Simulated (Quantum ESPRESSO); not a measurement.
## Quantum ESPRESSO run on SrMg14Ga (P-6m2, 16 atoms in the cell): self-consistent single point

Computed with PBEsol, GBRV 1.5 ultrasoft (PBESOL) pseudopotentials (plane waves; Quantum ESPRESSO).

The input file:

```fortran
&CONTROL
   calculation = 'scf',
   prefix = 'pwscf',
   outdir = './work',
   pseudo_dir = './',
   tprnfor = .true.,
   tstress = .true.,
/
&SYSTEM
   ibrav = 0,
   nat = 16,
   ntyp = 3,
   ecutwfc = 50,
   ecutrho = 250,
   occupations = 'smearing',
   smearing = 'gaussian',
   degauss = 0.0036749,
/
&ELECTRONS
   conv_thr = 1e-10,
   mixing_beta = 0.7,
/
ATOMIC_SPECIES
Sr    87.6200  sr_pbesol_v1.uspp.F.UPF
Mg    24.3050  mg_pbesol_v1.4.uspp.F.UPF
Ga    69.7230  ga_pbesol_v1.4.uspp.F.UPF
CELL_PARAMETERS {angstrom}
   6.35458017     0.00000000     0.00000000
  -3.17729008     5.50322785     0.00000000
   0.00000000     0.00000000    10.31053300
ATOMIC_POSITIONS {angstrom}
Sr    0.00000000    0.00000000    0.00000000
Mg   -1.52640193    2.78755000    0.00000000
Mg    0.00000000    5.43135570    0.00000000
Mg    1.52640193    2.78755000    0.00000000
Mg    4.74010376    2.73670018    5.15526650
Mg    3.17729008    0.02982749    5.15526650
Mg    1.61447641    2.73670018    5.15526650
Mg   -1.57412483    4.57763996    2.73538441
Mg    1.57412483    4.57763996    7.57514859
Mg    0.00000000    1.85117579    2.73538441
Mg   -1.57412483    4.57763996    7.57514859
Mg    1.57412483    4.57763996    2.73538441
Mg    0.00000000    1.85117579    7.57514859
Mg    3.17729008    1.83440929    2.50721231
Mg    3.17729008    1.83440929    7.80332069
Ga    0.00000000    0.00000000    5.15526650
K_POINTS {automatic}
5 5 2  0 0 0
```

The program printed (abridged):

```
     Message from routine setup:
     using ibrav=0 with symmetry is DISCOURAGED, use correct ibrav instead
     G-vector sticks info
     --------------------
     sticks:   dense  smooth     PW     G-vecs:    dense   smooth      PW
     Sum        2491    1981    559               162405   116175   16805

     bravais-lattice index     =            0
     lattice parameter (alat)  =      12.0084  a.u.
     unit-cell volume          =    2433.2239 (a.u.)^3
     number of atoms/cell      =           16
     number of atomic types    =            3
     number of electrons       =       169.00
     number of Kohn-Sham states=          102
     kinetic-energy cutoff     =      50.0000  Ry
     charge density cutoff     =     250.0000  Ry
     scf convergence threshold =      1.0E-10
     mixing beta               =       0.7000
     number of iterations used =            8  plain     mixing
     Exchange-correlation= SLA  PW   PSX  PSC
                           (   1   4  10   8   0   0   0)

     crystal axes: (cart. coord. in units of alat)
               a(1) = (   1.000000   0.000000   0.000000 )
               a(2) = (  -0.500000   0.866025   0.000000 )
               a(3) = (   0.000000   0.000000   1.622536 )

     reciprocal axes: (cart. coord. in units 2 pi/alat)
               b(1) = (  1.000000  0.577350 -0.000000 )
               b(2) = (  0.000000  1.154701  0.000000 )
               b(3) = (  0.000000 -0.000000  0.616319 )

     ./sr_pbesol_v1.uspp.F.UPF
     Pseudo is Ultrasoft + core correction, Zval = 10.0
     Using radial grid of  883 points,  6 beta functions with:
     Q(r) pseudized with  6 coefficients,  rinner =    1.400   1.400   1.400
                                                       1.400   1.400

     ./mg_pbesol_v1.4.uspp.F.UPF
     Pseudo is Ultrasoft, Zval = 10.0
     Using radial grid of  821 points,  7 beta functions with:
   [... lines left out ...]
        16        Ga     tau(  16) = (   0.0000000   0.0000000   0.8112678  )

     number of k points=    10  Gaussian smearing, width (Ry)=  0.0037
                       cart. coord. in units 2pi/alat
        k(    1) = (   0.0000000   0.0000000   0.0000000), wk =   0.0400000
        k(    2) = (   0.0000000   0.0000000  -0.3081596), wk =   0.0400000
        k(    3) = (   0.0000000   0.2309401   0.0000000), wk =   0.2400000
        k(    4) = (   0.0000000   0.2309401  -0.3081596), wk =   0.2400000
        k(    5) = (   0.0000000   0.4618802   0.0000000), wk =   0.2400000
        k(    6) = (   0.0000000   0.4618802  -0.3081596), wk =   0.2400000
        k(    7) = (   0.2000000   0.3464102   0.0000000), wk =   0.2400000
        k(    8) = (   0.2000000   0.3464102  -0.3081596), wk =   0.2400000
        k(    9) = (   0.2000000   0.5773503   0.0000000), wk =   0.2400000
        k(   10) = (   0.2000000   0.5773503  -0.3081596), wk =   0.2400000

     Dense  grid:   162405 G-vectors     FFT dimensions: (  64,  64, 100)

     Smooth grid:   116175 G-vectors     FFT dimensions: (  60,  60,  90)

     Initial potential from superposition of free atoms

     starting charge     163.7660, renormalised to     169.0000

     negative rho (up, down):  6.728E-02 0.000E+00
     Self-consistent Calculation

     iteration #  1     ecut=    50.00 Ry     beta= 0.70
     Davidson diagonalization with overlap
     ethr =  1.00E-02,  avg # of iterations =  6.1

     negative rho (up, down):  6.489E-02 0.000E+00

     total energy              =   -2234.02310343 Ry
     estimated scf accuracy    <       5.61271229 Ry

     iteration #  2     ecut=    50.00 Ry     beta= 0.70
     Davidson diagonalization with overlap
     ethr =  3.32E-03,  avg # of iterations =  5.4

     negative rho (up, down):  6.443E-02 0.000E+00

     total energy              =   -2229.65047580 Ry
     estimated scf accuracy    <      46.09593460 Ry

     iteration #  3     ecut=    50.00 Ry     beta= 0.70
     Davidson diagonalization with overlap
     ethr =  3.32E-03,  avg # of iterations =  5.1

     negative rho (up, down):  6.416E-02 0.000E+00

     total energy              =   -2235.57362158 Ry
     estimated scf accuracy    <      10.81225122 Ry

   [... 10 blocks of this kind left out ...]

     iteration # 14     ecut=    50.00 Ry     beta= 0.70
     Davidson diagonalization with overlap
     ethr =  1.93E-12,  avg # of iterations =  1.9

     negative rho (up, down):  6.676E-02 0.000E+00

     total energy              =   -2236.65092908 Ry
     estimated scf accuracy    <          5.1E-10 Ry

     iteration # 15     ecut=    50.00 Ry     beta= 0.70
     Davidson diagonalization with overlap
     ethr =  3.00E-13,  avg # of iterations =  2.0

     negative rho (up, down):  6.676E-02 0.000E+00
     End of self-consistent calculation

          k = 0.0000 0.0000 0.0000 ( 14509 PWs)   bands (ev):

   -87.8821 -87.8692 -87.8692 -69.4718 -69.4702 -69.4702 -69.4288 -69.4288
   -69.3634 -69.3634 -69.3619 -69.3619 -69.3619 -69.3619 -69.2676 -69.2657
   -69.2657 -36.4467 -36.4392 -36.4392 -36.4391 -36.4356 -36.4356 -36.4274
   -36.4225 -36.4225 -36.3926 -36.3926 -36.3922 -36.3922 -36.3880 -36.3875
   -36.3411 -36.3406 -36.3299 -36.3299 -36.3292 -36.3292 -36.3273 -36.3268
   -36.3259 -36.3259 -36.3254 -36.3254 -36.3184 -36.3182 -36.3150 -36.3150
   -36.3148 -36.3148 -36.2540 -36.2540 -36.2433 -36.2392 -36.2205 -36.2182
   -36.2182 -36.2155 -36.2155 -28.8613 -11.0679 -11.0679 -11.0307  -8.3930
    -8.3887  -8.3887  -8.3741  -8.3741  -1.3663   0.4573   0.7099   2.7019
     3.7959   3.7959   3.9672   3.9672   4.0533   4.4076   4.5237   5.1097
     5.1097   5.1357   5.2996   5.3954   5.3954   5.5217   5.5217   5.8574
     5.9481   5.9481   6.7131   8.4008   8.4008   9.0025   9.0025   9.0468
     9.2497   9.2497   9.2907   9.5900   9.7758   9.7758

          k = 0.0000 0.0000-0.3082 ( 14624 PWs)   bands (ev):

   -87.8822 -87.8693 -87.8693 -69.4718 -69.4702 -69.4702 -69.4288 -69.4288
   -69.3635 -69.3634 -69.3619 -69.3619 -69.3619 -69.3619 -69.2676 -69.2657
   -69.2657 -36.4467 -36.4392 -36.4392 -36.4392 -36.4356 -36.4356 -36.4274
   -36.4225 -36.4225 -36.3927 -36.3927 -36.3921 -36.3921 -36.3880 -36.3875
   -36.3411 -36.3406 -36.3299 -36.3299 -36.3293 -36.3293 -36.3277 -36.3265
   -36.3259 -36.3259 -36.3254 -36.3254 -36.3185 -36.3181 -36.3149 -36.3149
   -36.3149 -36.3149 -36.2540 -36.2540 -36.2433 -36.2392 -36.2205 -36.2182
   -36.2182 -36.2155 -36.2155 -28.8613 -11.0679 -11.0679 -11.0307  -8.3930
    -8.3887  -8.3887  -8.3741  -8.3741  -1.3046  -0.1020   1.7931   2.2844
     3.3312   3.7961   3.7961   4.2466   4.2466   4.3111   4.3522   4.3522
     4.4504   4.8953   5.2677   5.2677   6.3195   6.3195   6.7070   6.7070
     6.7166   6.7532   7.0204   7.2374   7.2374   7.2934   7.7041   7.7041
     8.4673   8.6988  10.8243  10.8247  10.8685  10.8685

   [... 8 blocks of this kind left out ...]

   [... lines left out ...]
     the Fermi energy is     6.1994 ev
!    total energy              =   -2236.65092908 Ry
   [... lines left out ...]
     atom    5 type  2   force =    -0.00343203   -0.00198148    0.00000000
     atom    6 type  2   force =     0.00000000    0.00396296    0.00000000
     atom    7 type  2   force =     0.00343203   -0.00198148    0.00000000
     atom    8 type  2   force =    -0.00117987    0.00068120   -0.00079635
     atom    9 type  2   force =     0.00117987    0.00068120    0.00079635
     atom   10 type  2   force =    -0.00000000   -0.00136240   -0.00079635
     atom   11 type  2   force =    -0.00117987    0.00068120    0.00079635
     atom   12 type  2   force =     0.00117987    0.00068120   -0.00079635
     atom   13 type  2   force =     0.00000000   -0.00136240    0.00079635
     atom   14 type  2   force =     0.00000000    0.00000000   -0.00395880
     atom   15 type  2   force =     0.00000000    0.00000000    0.00395880
     atom   16 type  3   force =     0.00000000    0.00000000    0.00000000

     Total force =     0.011029     Total SCF correction =     0.000012

     negative rho (up, down):  6.676E-02 0.000E+00
          total   stress  (Ry/bohr**3)                   (kbar)     P=       16.37
   0.00010563  -0.00000000   0.00000000           15.54       -0.00        0.00
  -0.00000000   0.00010563   0.00000000           -0.00       15.54        0.00
   0.00000000   0.00000000   0.00012268            0.00        0.00       18.05

   JOB DONE.
```

The run converged in 15 iterations.

The starting cell comes from a database of computed structures (which also holds hypothetical and non-ambient phases and stackings), without a prior relaxation at this level. Its lattice was rescaled by a random factor within 2.5 % of one.

Cost on one core of a shared machine: roughly 20 min.
